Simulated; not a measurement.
Ti on the 1x1 (0001) surface of hcp Co, ferromagnetic, one in a 2x2 cell, energies for each (21.5 Å²). Energies are against an atom of hcp Ti, without zero-point or thermal terms; each row is named by its start. No converged result for: 3 more starts.

Level of theory: PBE (plane waves to 420 eV, PAW).

Set-up: 17 atoms, 6.0 Å thick at the start under the adsorbate (thin: gaps and levels are the slab's own); mesh 7x7x1; 0.1 eV smearing; dipole correction on; 8 atoms held, the rest relaxed; each run with such symmetry as its start has; spin-polarised, with Ti's moment started against the host's (the table gives the whole cell's moment), no spin-orbit, no U, no dispersion correction.

A negative adsorption energy means that the adsorbate is more stable on the surface than in its reference. Heights count from the host atoms within 0.3 Å of the top one. "Bonded to" is a loose count by distance that takes in second neighbours: in the lowest row three Co are at 2.23 Å and the other three at 3.26 Å, and on the top site only one Co is close.

```
starting site                           E_ads (eV)  height (Å)  nearest host atom (Å)  bonded to  Δ work function (eV)  lateral drift (Å)  moment (μB)
--------------------------------------  ----------  ----------  ---------------------  ---------  --------------------  -----------------  -----------
top Co                                        0.50        1.57                Co 1.94       7 Co                 -2.19                0.0         24.0
hollow Co-Co-Co                               0.22        1.64                Co 2.24       6 Co                 -2.48                0.0         24.2
hollow Co-Co-Co over Co at depth 2.0 Å        0.07        1.62                Co 2.23       6 Co                 -2.48                0.0         24.1
```
